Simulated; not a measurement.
Consider Cl vacancy in CaCl2 (P4_2/mnm), charge state +1. These are PBE, PAW (plane waves to 420 eV) values and carry that method's errors.

Cell of 72 host sites held at the relaxed PBE lattice; the Γ point alone; Fermi-Dirac width 0.01 eV, spin-restricted; finite-size errors left in. Energies are static. The charge state is imposed; whether it is stable for some Fermi level was not computed. Forms of the defect that were not tried may lie lower.

Image 1 of the converged band (one Cl atom jumps into the vacancy from a nearby Cl site), 0.15 eV above the start, with the true forces in eV/Å:

```xyz
71
Lattice="12.907 0.000 0.000 0.000 12.907 0.000 0.000 0.000 12.600" Properties=species:S:1:pos:R:3:forces:R:3 pbc="T T T"
Ca     2.997     3.120     2.285    0.0273   -0.0388    0.0056
Ca     3.286     3.262     6.295   -0.0016    0.0277    0.0062
Ca     2.998     3.037    10.303   -0.0161    0.0063   -0.0398
Ca     3.236     9.696     2.084   -0.0119    0.0060    0.0044
Ca     3.258     9.693     6.287    0.0019    0.0032   -0.0013
Ca     3.251     9.721    10.502   -0.0105   -0.0059   -0.0099
Ca     9.702     3.228     2.074   -0.0072    0.0049    0.0063
Ca     9.699     3.252     6.290   -0.0003   -0.0013   -0.0076
Ca     9.716     3.241    10.477   -0.0048    0.0067   -0.0050
Ca     9.702     9.778     2.126   -0.0124    0.0072    0.0021
Ca     9.618     9.568     6.302   -0.0233    0.0420   -0.0091
Ca     9.731     9.737    10.460    0.0053    0.0033    0.0044
Ca     0.002     0.015    -0.005   -0.0052   -0.0011   -0.0026
Ca    -0.042    -0.072     4.220   -0.0111    0.0024    0.0039
Ca    -0.062    -0.059     8.366    0.0035    0.0027   -0.0048
Ca    -0.023     6.527    -0.001    0.0075   -0.0141   -0.0154
Ca     0.011     6.487     4.194   -0.0153    0.0062    0.0134
Ca     0.063     6.456     8.395   -0.0071    0.0082   -0.0029
Ca     6.446     0.090    -0.072    0.0071   -0.0412    0.0114
Ca     6.512     0.015     4.212   -0.0719    0.0865   -0.0919
Ca     6.483     0.005     8.377    0.0086   -0.0056   -0.0377
Ca     6.668     6.658     0.007    0.0071    0.0313   -0.0077
Ca     6.437     6.430     4.187   -0.0035    0.0064    0.0014
Ca     6.415     6.431     8.424    0.0071   -0.0034   -0.0024
Cl     4.476     4.457     4.152   -0.0034    0.0102    0.0008
Cl     4.483     4.418     8.479   -0.0064    0.0105   -0.0101
Cl     4.541    10.966     0.014    0.0096   -0.0056   -0.0194
Cl     4.532    10.988     4.159   -0.0089   -0.0113   -0.0014
Cl     4.593    10.881     8.392   -0.0073    0.0161    0.0067
Cl    10.985     4.512    -0.014   -0.0039   -0.0011    0.0043
Cl    10.988     4.484     4.170    0.0076    0.0115   -0.0021
Cl    11.011     4.486     8.395   -0.0095   -0.0046   -0.0011
Cl    11.007    10.943    -0.008    0.0177    0.0226    0.0004
Cl    10.922    10.909     4.261    0.0091   -0.0045   -0.0042
Cl    10.958    10.881     8.334   -0.0183   -0.0106   -0.0044
Cl     1.874     2.151     0.003    0.0631   -0.0016   -0.0080
Cl     1.943     1.862     4.337   -0.0113    0.0170    0.0030
Cl     1.812     1.976     8.223   -0.0115   -0.0164   -0.0137
Cl     1.901     8.515    -0.018    0.0057    0.0018    0.0066
Cl     1.956     8.464     4.186    0.0041    0.0018   -0.0019
Cl     1.973     8.457     8.405   -0.0014    0.0018   -0.0001
Cl     8.503     1.938    -0.045   -0.0131    0.0090    0.0004
Cl     8.367     2.037     4.181    0.0148    0.0009    0.0020
Cl     8.389     2.015     8.389    0.0095    0.0094    0.0038
Cl     8.472     8.561    -0.003   -0.0103   -0.0046   -0.0005
Cl     8.322     8.450     4.136    0.0142    0.0016   -0.0113
Cl     8.354     8.400     8.462    0.0055    0.0130    0.0007
Cl     5.249     1.755     1.727    0.0193   -0.1894    0.2437
Cl     5.191     1.256     6.274   -0.0057    0.0084    0.0050
Cl     5.075     1.264    10.422    0.0224    0.0323    0.0517
Cl     5.078     7.573     2.024    0.0058   -0.0072   -0.0030
Cl     5.143     7.651     6.297    0.0007    0.0021   -0.0051
Cl     5.092     7.592    10.588    0.0014   -0.0117    0.0022
Cl    11.649     1.252     2.120    0.0131    0.0080   -0.0110
Cl    11.568     1.212     6.279   -0.0006   -0.0019    0.0029
Cl    11.641     1.245    10.476    0.0169    0.0095    0.0014
Cl    11.599     7.741     2.115    0.0212   -0.0212   -0.0077
Cl    11.619     7.672     6.309    0.0045   -0.0086   -0.0052
Cl    11.632     7.701    10.464   -0.0151    0.0155    0.0022
Cl     1.379     5.297     2.066   -0.0054   -0.0050   -0.0129
Cl     1.333     5.225     6.269   -0.0020    0.0065    0.0074
Cl     1.408     5.260    10.550   -0.0014   -0.0096    0.0003
Cl     1.324    11.717     2.091    0.0027    0.0037   -0.0027
Cl     1.270    11.612     6.304    0.0031   -0.0008   -0.0001
Cl     1.367    11.770    10.486   -0.0075    0.0013   -0.0043
Cl     7.684     5.179     2.042   -0.0047   -0.0187   -0.0068
Cl     7.723     5.216     6.309   -0.0089    0.0004   -0.0010
Cl     7.625     5.125    10.574   -0.0046    0.0011   -0.0065
Cl     7.693    11.751     2.058    0.0313   -0.0303    0.0061
Cl     7.754    11.648     6.281   -0.0049    0.0019   -0.0081
Cl     7.761    11.698    10.486   -0.0105    0.0073   -0.0196
```
